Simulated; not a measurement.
Consider MgSe in the rock salt structure (space group Fm-3m, No. 225).

```
MgSe
1.0
    0.00000     2.69565     2.69565
    2.69565     0.00000     2.69565
    2.69565     2.69565     0.00000
Mg Se
1 1
Cartesian
  0.00000   0.00000   0.00000
  2.69565   2.69565   2.69565
```

Cartesian axes are those of the cell as printed.

The values are results of DFT with LDA, PAW potentials and a 420 eV plane-wave cutoff, without spin-orbit coupling, not measurements.

Before the change:

| Quantity | Result |
|---|---|
| Valence-band top at Γ | 0.00, 0.00, 0.00 eV |

Modification: tensile biaxial strain of 2.08 % in the plane normal to [111], as in epitaxy on a mismatched substrate; the out-of-plane cell vector and the atoms relax.

**Question.** What does the calculation give for the valence-band top at Γ and ratio −ε⊥/ε∥ after the change?

**Answer.** The valence-band top at Γ (three highest levels, from the VBM) changes from 0.00, 0.00, 0.00 eV to 0.00, -0.31, -0.31 eV; the ratio −ε⊥/ε∥ is 0.59.

The levels and masses belong to the bands next to the band gap. Stability against distortions was not tested.
